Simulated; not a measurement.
The reference is KI in the rock salt structure (space group Fm-3m, No. 225; a = 7.006 Å). Axes: x, y, z lie along the cube axes.

All numbers come from PBEsol/PAW, spin-orbit coupling left out.

Strains are applied to the cell and any free atomic positions relax; under biaxial strain the out-of-plane vector relaxes too.

One change was made to it. Results:

The gap character stays direct at Γ; the shortest interatomic distance decreases by 0.004 Å, from 3.503 Å to 3.499 Å; the valence-band top at Γ (three highest levels, from the VBM) becomes 0.00, 0.00, -0.03 eV (base: 0.00, 0.00, 0.00 eV).

**Question.** Which change produced these results?
A. biaxial strain −0.42 %, plane normal [111], relaxed out of plane
B. biaxial strain +2.08 %, plane normal [111], relaxed out of plane
C. biaxial strain +1.25 %, plane normal [111], relaxed out of plane
D. biaxial strain −2.08 %, plane normal [111], relaxed out of plane
E. biaxial strain −2.50 %, plane normal [111], relaxed out of plane

**Answer.** A, biaxial strain −0.42 %, plane normal [111], relaxed out of plane. For comparison, the valence-band top at Γ in the other runs: biaxial strain −2.08 %, plane normal [111], relaxed out of plane gives 0.00, 0.00, -0.13 eV; biaxial strain +2.08 %, plane normal [111], relaxed out of plane gives 0.00, -0.11, -0.11 eV; biaxial strain +1.25 %, plane normal [111], relaxed out of plane gives 0.00, -0.07, -0.07 eV; biaxial strain −2.50 %, plane normal [111], relaxed out of plane gives 0.00, 0.00, -0.16 eV.

Spin-orbit coupling, missing from the scalar runs, can matter with I. No phonon test of stability was made. Labels are those of the standard path for the cell's own space group.
